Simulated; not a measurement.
# Band gap of MgS (model structure, from the litharge type, P4/nmm, No. 129) at several levels of theory

No measured value is used here.

```
level (code)        value (eV)
---------------  -------------
LDA     1.35 (direct)
PBE     1.61 (direct)
PBEsol  1.47 (direct)
r²SCAN  2.08 (direct)
HSE06   2.51 (direct)
```

Computed values are for a static lattice.  At every level the gap is read on the k mesh of the run alone and can be too large. Values are at the PBE-D3(BJ) cell. Cutoffs and k meshes differ between the levels. The program's density-functional and Hartree–Fock values are scalar-relativistic unless marked +SOC, with PAW data made under PBE.

A model structure was made by putting elements into a prototype or built by hand; it is no filed structure, need not be a known phase, and can be a saddle point held by its symmetry.

The program is a quantum-chemistry and plane-wave code.
